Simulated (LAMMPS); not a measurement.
Symmetric tilt boundaries about [1-10] in Ni (fcc) at 0 K, each the lowest of many starting structures.

Method: classical force field (static), pair style meam, file library.meam (library.meam-Ni) (LAMMPS).

| rotation (°) | energy | Σ | excess volume | plane |
|---|---|---|---|---|
| 38.9 | 0.946 J/m² | 9 | 0.27 Å | (114) |
| 70.5 | 0.932 J/m² | 3 | 0.24 Å | (112) |
| 109 | 0.062 J/m² | 3 | 0.01 Å | (111) |
| 130 | 1.25 J/m² | 11 | 0.23 Å | (332) |

Caution: the potential MEAM library.meam-Ni is a first-neighbour MEAM set with a 4 Å cutoff, used here without a parameter file and away from the static properties it was fitted to.

Caution: for some boundaries under three starts reached the lowest energy, so a lower structure may have been missed.
